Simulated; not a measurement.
# La2O3 under a change: O interstitial (started 2.19 Å from the nearest host atom), symmetric start

Start from a 10-atom supercell of La2O3 (space group P-3m1, No. 164; a = 3.940 Å, c = 6.188 Å) at its relaxed geometry.

It is then changed as follows: a neutral O interstitial (started 2.19 Å from the nearest host atom), symmetric start, atoms relaxed at fixed cell.

Computed with PBE, PAW, 420 eV (no SOC), earlier PAW set. k-mesh 7×7×7 (Γ-centred); smearing 0.01 eV (Fermi–Dirac).

The pressure goes from zero to 2.7 GPa and the final site of the added atom amounts to 6 La at 2.73–2.77 Å (octahedral).

The La2O3 host is non-magnetic; other spin states of the defect were not ruled out. In so small a cell the defect repeats every few ångströms: this is an ordered compound, not a dilute defect. The defect started on a site of some symmetry (space group C2) and relaxed to one of higher symmetry (C2/m), so it may sit on a saddle. The defect cell is spin-polarised and ends with 2.0 μB.
